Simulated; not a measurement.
**Mg under a change: pressure 22.5 GPa**

Take Mg in the hcp (Mg type) structure (space group P6_3/mmc, No. 194; a = 3.167 Å, c = 5.189 Å) as the base.

Perturbation: cell and atoms relaxed at a pressure of 22.5 GPa.

All numbers come from Kohn–Sham DFT with the PBEsol functional, run with PAW and 420 eV plane waves, no spin-orbit coupling. Γ-centred 17×17×9 mesh, Fermi–Dirac width 0.05 eV.

```csv
quantity,base,changed,shift
volume per atom,22.53 Å³,16.32 Å³,-6.21 Å³
lattice parameter a,3.167 Å,2.851 Å,-0.316 Å
shortest interatomic distance,3.167 Å,2.844 Å,-0.323 Å
enthalpy H = E + PV relative to the base's energy,–,+2.63 eV/atom,–
band gap,zero,zero,–
```

Load acts through the strain it causes; cell and atoms are relaxed under it. The axial ratio c/a of Mg is very soft and not converged with the k-mesh here, so the cells don't show how pressure changes it. Stability against distortions was not tested. Competing high-pressure phases were not computed.
